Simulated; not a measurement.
For PbS (Fm-3m, No. 225; start mp-1078500), PBEsol (plane waves, PAW) gives:

cohesive energy: 3.91 eV/atom
band gap: 0.20 eV

Task: What does r²SCAN+rVV10 (PAW) give for the same quantities?

Result: 
- cohesive energy: 3.76 eV/atom (decreases by 0.15 eV/atom)
- band gap: 0.60 eV (grows by 0.40 eV)

Changes are worked out from the printed values.

Unless a cell is named, each level is at its own relaxed cell (PBEsol 25.71, r²SCAN+rVV10 26.23 Å³/atom).

Levels without +SOC leave out spin–orbit coupling, which shifts energies and cells of such heavy elements.

Levels without +SOC have no spin–orbit coupling; where heavier elements are present it shifts gaps, mostly down, and can invert bands. Density-functional gaps are differences of (generalised) Kohn–Sham levels.

Caveats: the relaxation could not lower the start's symmetry, so the cell can be a saddle point above a distorted one (PBEsol, r²SCAN+rVV10). The program's density-functional and Hartree–Fock values are scalar-relativistic unless marked +SOC, with PAW data made under PBE.

A start named mp-… is a Materials Project structure, which can be a computed phase never made.
